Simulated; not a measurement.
Functionals compared on the (110) surface of monoclinic HfO2 in its 1x1 cell (cut with top plane 3 O, bottom plane 3 O), outermost plane spacing 0.05 Å in the ideal cut, in the program (plane waves, PAW). The structure was relaxed with PBE; the other rows are single points on it, each with its references at the same level. Cutoff 420 eV (500 eV for r2SCAN). Ionisation potential less electron affinity is the bulk band gap; PBE's edges come from a band calculation, the others move with the bulk's levels on the slab's mesh. HSE06 used the coarser mesh 3x2x1.

Model: 48-atom slab, Hf16O32, 13.2 Å thick at the start, 5x4x1 mesh, Fermi-Dirac 0.025 eV, dipole correction, all atoms relaxed; start symmetry kept, larger cells not searched; no spin, no spin-orbit, no U. These notes are the PBE run's.

A dash marks a value that is undefined for that row or was read on another mesh.

| functional | surface energy (J/m²) | ionisation potential (eV) | electron affinity (eV) | gap of the slab on its k-mesh (eV) | highest filled level below the top vacuum level (eV) | rough cost of the single point |
|---|---|---|---|---|---|---|
| PBE | 1.30 | 5.99 | 1.95 | 3.86 | 5.91 | – |
| LDA | 1.63 | 6.36 | 2.51 | 3.82 | 6.29 | about 17 core-minutes (a rough figure) |
| PBEsol | 1.45 | 6.04 | 2.11 | 3.89 | 5.97 | roughly 17 core-minutes |
| RPBE | 1.11 | 5.84 | 1.71 | 3.87 | 5.75 | roughly 16 core-minutes |
| r2SCAN | 1.57 | 6.28 | 1.74 | 4.42 | 6.20 | roughly 25 core-minutes |
| HSE06 | 1.46 | – | – | – | – | – |

The program is an electronic-structure code.
